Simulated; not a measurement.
Start of a relaxation of a bare Al wire along [110], 9 atoms a period:

```xyz
9
Lattice="17.0000 0.0000 0.0000 0.0000 19.5000 0.0000 0.0000 0.0000 2.8567" Properties=species:S:1:pos:R:3 pbc="T T T"
Al     5.6433     9.7500     2.8567
Al     7.0716     7.7300     1.4284
Al     7.0716    11.7700     1.4284
Al     8.5000     5.7100     0.0000
Al     8.5000     9.7500     0.0000
Al     8.5000    13.7900     0.0000
Al     9.9284     7.7300     1.4284
Al     9.9284    11.7700     1.4284
Al    11.3567     9.7500     0.0000
```

Level of theory: PBE (plane waves to 420 eV, PAW). Mesh 1×1×22. No spin polarisation. Periodic along z alone, with about 11 Å of vacuum beside it. An idealised model, cut from the bulk lattice. Fermi–Dirac width 0.05 eV. Atoms and the period are free.

Q: What does it relax into, and how much energy is released?

A: The free energy falls by 0.348 eV a period.

```xyz
9
Lattice="17.0000 0.0000 0.0000 0.0000 19.5000 0.0000 0.0000 0.0000 2.6814" Properties=species:S:1:pos:R:3 pbc="T T T"
Al     5.7107     9.7500     2.6814
Al     7.0796     7.6504     1.3407
Al     7.0796    11.8496     1.3407
Al     8.5000     5.6704     0.0000
Al     8.5000     9.7500     0.0000
Al     8.5000    13.8296     0.0000
Al     9.9204     7.6504     1.3407
Al     9.9204    11.8496     1.3407
Al    11.2893     9.7500     0.0000
```
